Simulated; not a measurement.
System: CsCl-type HfCo. Method: PBE (plane waves, PAW).

Settings: plane-wave cutoff 500 eV, spin-polarised start, scalar-relativistic PAW data made under PBE.

Computed at the level's own relaxed cell.

**Question.** What does this level give for the volume per atom and lattice constant a?

**Answer.** 
- volume per atom: 15.87 Å³/atom
- lattice constant a: 3.166 Å

Note: the magnetic order was assumed, not searched for or taken from measurement.

Spin–orbit coupling is not included.

Computed values are for the static lattice.

It cost about 50 core-seconds (a rough figure) of CPU time.
